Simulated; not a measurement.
Consider the following.

End structure of a constructed model of the (111) surface of fcc Pt, (√3x√3)R30° surface alloy, La on one Pt site of the top plane (bottom of the slab: a bare face, its two planes held):

```
CELL_PARAMETERS angstrom
      4.21082     2.43112     0.00000
     -4.21082     2.43112     0.00000
      0.00000     0.00000    28.00000
ATOMIC_POSITIONS crystal
  Pt 0.00000 0.66667 0.29281
  Pt 0.33333 0.33333 0.29281
  Pt 0.66667 0.00000 0.29281
  Pt 0.00000 0.33333 0.37467
  Pt 0.33333 0.00000 0.37467
  Pt 0.66667 0.66667 0.37467
  Pt 0.00000 0.00000 0.45606
  Pt 0.33333 0.66667 0.45614
  Pt 0.66667 0.33333 0.45614
  Pt 0.00000 0.66729 0.53801
  Pt 0.33271 0.33271 0.53801
  Pt 0.66729 0.00000 0.53801
  Pt 0.00000 0.32796 0.62090
  Pt 0.32796 0.00000 0.62090
  Pt 0.67204 0.67204 0.62090
  La 0.00000 0.00000 0.73243
  Pt 0.33333 0.66667 0.70051
  Pt 0.66667 0.33333 0.70051
```

Slab: 18 atoms, 11.6 Å thick at the start; k 9x9x1, smearing 0.1 eV, dipole-corrected; 6 atoms held, the rest relaxed; held to the start's symmetry, so lower structures may exist; no spin, no spin-orbit, no U. It is one candidate, not shown to be the stable structure of the face.

Problem. Predict the work function of the top face from PBE.

Solution. 2.29 eV
